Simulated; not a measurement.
In a bare Mo wire along [100], 37 atoms a period, spin-degenerate bands cross the Fermi level 20 times between Γ and the zone edge.

Calculation: PBE (plane waves to 420 eV, PAW). Mesh 1×1×20. No spin polarisation, so a magnetic state wasn't tested. One-dimensional cell, images about 11 Å apart. An idealised model, cut from the bulk lattice. It keeps the symmetry and period of its start, so it need not be a minimum against all distortions. Values not marked SOC lack spin–orbit coupling.

### Question
What are the conductance and the two-terminal resistance of a perfect, endless piece?

### Answer
Each crossing on the half of the zone with k > 0 has a partner at −k, so it gives one mode in each direction. Counting spin there are 40 modes, each carrying e²/h = 38.74 μS. G = 40 × 38.74 = 1549.6 μS and R = 1/G = 0.65 kΩ, whatever the length. Scattering by phonons, roughness and contacts can only raise R.
